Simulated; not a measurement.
Starting geometry of a relaxation of a model of amorphous In9Ga9Zn9O37Na2, as a machine-learned potential (CHGNet) left it. It is a model cell: composition and starting density were chosen by hand, and all elements were melted together.

```
CELL_PARAMETERS angstrom
      9.42197     0.00000     0.00000
      0.00000     9.42197     0.00000
      0.00000     0.00000     9.42197
ATOMIC_POSITIONS crystal
  In 0.87161 0.49411 0.65117
  In 0.25608 0.71971 0.20209
  In 0.88195 0.34646 0.29614
  In 0.04328 0.95322 0.96326
  In 0.74842 0.12611 0.83580
  In 0.74048 0.02178 0.15445
  In 0.01224 0.14667 0.63064
  In 0.11511 0.76608 0.61618
  In 0.46340 0.61464 0.87973
  Ga 0.72315 0.44615 0.00575
  Ga 0.04980 0.00243 0.33619
  Ga 0.90633 0.71197 0.31745
  Ga 0.54235 0.34650 0.27892
  Ga 0.43390 0.96402 0.89547
  Ga 0.22705 0.42065 0.73044
  Ga 0.63657 0.81814 0.63368
  Ga 0.40208 0.87702 0.41875
  Ga 0.33246 0.10477 0.62585
  Zn 0.26456 0.42957 0.11002
  Zn 0.79158 0.74705 0.88565
  Zn 0.42849 0.25413 0.95507
  Zn 0.41849 0.56501 0.47769
  Zn 0.05444 0.61557 0.96299
  Zn 0.59064 0.68314 0.21235
  Zn 0.66907 0.12412 0.50324
  Zn 0.36504 0.04794 0.17006
  Zn 0.00835 0.29883 0.98465
  O  0.78716 0.24805 0.02497
  O  0.01602 0.77612 0.82923
  O  0.08667 0.54295 0.66169
  O  0.73965 0.66309 0.70194
  O  0.69393 0.45828 0.20831
  O  0.03679 0.71033 0.16264
  O  0.38138 0.53264 0.68943
  O  0.44052 0.84779 0.22257
  O  0.89989 0.48431 0.90245
  O  0.54467 0.05617 0.03199
  O  0.55762 0.40604 0.90347
  O  0.48285 0.36358 0.46007
  O  0.26339 0.72535 0.44436
  O  0.97277 0.03213 0.16126
  O  0.26460 0.61939 0.99490
  O  0.89316 0.53800 0.42016
  O  0.73869 0.98933 0.64550
  O  0.98405 0.84804 0.44570
  O  0.47220 0.03984 0.50527
  O  0.74975 0.81365 0.25539
  O  0.40734 0.54692 0.24148
  O  0.79502 0.27503 0.65120
  O  0.98919 0.14123 0.84577
  O  0.98427 0.17559 0.41679
  O  0.22683 0.33803 0.90958
  O  0.39599 0.26259 0.16892
  O  0.65025 0.64848 0.00490
  O  0.80313 0.93898 0.95034
  O  0.49649 0.81943 0.78437
  O  0.45147 0.13169 0.78157
  O  0.21378 0.26347 0.60816
  O  0.26503 0.95643 0.99765
  O  0.69577 0.19140 0.31221
  O  0.06932 0.36801 0.17263
  O  0.24420 0.01712 0.34017
  O  0.17986 0.98006 0.65369
  O  0.54468 0.74344 0.48119
  Na 0.55969 0.36359 0.67393
  Na 0.22857 0.28331 0.36696
```

Method: PBE, scalar-relativistic without spin-orbit coupling (plane waves to 420 eV, PAW). Sampling: the zone centre alone; Fermi-Dirac width 0.02 eV; no spin polarisation. The cell may change its shape at fixed volume.

Bonds are counted up to In-In 3.12 Å, In-Ga 2.90 Å, In-Zn 2.90 Å, In-O 2.60 Å, In-Na 3.39 Å, Ga-Ga 2.68 Å, Ga-Zn 2.68 Å, Ga-O 2.32 Å, Ga-Na 3.17 Å, Zn-Zn 2.68 Å, Zn-O 2.52 Å, Zn-Na 3.17 Å, O-O 1.58 Å, O-Na 2.78 Å, Na-Na 3.65 Å. Two cations that share two anions don't count as bonded, nor two that share one unless they lie closer than In-In 3.04 Å, In-Ga 2.82 Å, In-Zn 2.82 Å, In-Na 3.30 Å, Ga-Ga 2.61 Å, Ga-Zn 2.61 Å, Ga-Na 3.08 Å, Zn-Zn 2.61 Å, Zn-Na 3.08 Å, Na-Na 3.55 Å.

Task: What does the relaxation do?

Result: The energy falls by 11 meV/atom in 18 steps, and the largest force component goes from 0.34 to 0.027 eV/Å. The calculation finished and met its thresholds. Stress components of up to 2.9 GPa stay. Mean coordination at one set of cut-offs (metal atoms count anions alone where O, N, F or Cl are present): In 5.11 to 5.11, Ga 4.33 to 4.33, Zn 4.67 to 4.67, O 3.73 to 3.70, Na 5.50 to 5.00.

Task: Which 12 atoms move most, and how (Å, apart from the cell's own change and a common shift)?

Result: 
| atom | dx | dy | dz |
|---|---|---|---|
| O39 | 0.38 | -0.27 | 0.07 |
| O48 | 0.21 | -0.05 | 0.40 |
| Zn25 | -0.24 | 0.19 | -0.08 |
| Zn19 | -0.16 | -0.20 | -0.18 |
| In2 | 0.07 | -0.23 | 0.20 |
| O42 | 0.10 | -0.10 | 0.20 |
| Zn23 | 0.00 | -0.01 | 0.24 |
| O44 | -0.10 | 0.22 | -0.02 |
| O31 | 0.06 | 0.22 | 0.03 |
| Zn22 | 0.19 | 0.05 | 0.11 |
| O49 | 0.12 | 0.17 | 0.07 |
| O33 | 0.09 | -0.12 | 0.16 |
